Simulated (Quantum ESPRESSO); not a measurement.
The end of a Quantum ESPRESSO log for Al2CrB2Mo (Amm2, 6 atoms in the cell) (DFT, LDA (PZ), plane waves, PSlibrary ultrasoft (LDA) pseudopotentials):

```
     Self-consistent Calculation

     iteration #  1     ecut=    55.00 Ry     beta= 0.70

     total energy              =    -337.27169496 Ry
     estimated scf accuracy    <       0.63423529 Ry

     iteration #  2     ecut=    55.00 Ry     beta= 0.70

     negative rho (up, down):  1.148E-02 0.000E+00

     total energy              =    -337.16634922 Ry
     estimated scf accuracy    <       6.77621407 Ry

     iteration #  3     ecut=    55.00 Ry     beta= 0.70

     negative rho (up, down):  2.622E+02 0.000E+00

     total energy              =     156.15132209 Ry
     estimated scf accuracy    <  193574.76220320 Ry

   [... 18 blocks of this kind left out ...]

     iteration # 22     ecut=    55.00 Ry     beta= 0.70

     negative rho (up, down):  6.247E+02 0.000E+00

     total energy              =  145483.00077575 Ry
     estimated scf accuracy    <  232102.90134411 Ry

     iteration # 23     ecut=    55.00 Ry     beta= 0.70

 %%%%%%%%%%%%%%%%%%%%%%%%%%%%%%%%%%%%%%%%%%%%%%%%%%%%%%%%%%%%%%%%%%%%%%%%%%%%%%
     Error in routine c_bands (1):
     too many bands are not converged
 %%%%%%%%%%%%%%%%%%%%%%%%%%%%%%%%%%%%%%%%%%%%%%%%%%%%%%%%%%%%%%%%%%%%%%%%%%%%%%

     stopping ...
```

Main settings of its input:

```
key                          value
-----------  ---------------------
ecutwfc                      55 Ry
ecutrho                     495 Ry
occupations               smearing
smearing               fermi-dirac
degauss               0.0073499 Ry
K_POINTS     automatic 7 7 7 0 0 0
conv_thr                  1e-09 Ry
mixing_beta                    0.7
```

Problem. What can be behind this stop?

Solution. The self-consistency cycle diverges long before the stop: the estimated scf accuracy gets worse from the first iteration to the second and explodes at the third, along with the negative density. The diagonalisation then has to work with a meaningless potential and finally fails, so the error in c_bands is most likely a consequence of the divergence. The log alone doesn't show what set the divergence off; a too large mixing step is one candidate. Usual remedies, not tested here, are a smaller mixing step, another diagonalisation method, or a higher cutoff.

The starting cell comes from a database of computed structures (which also holds hypothetical and non-ambient phases and stackings), without a prior relaxation at this level.
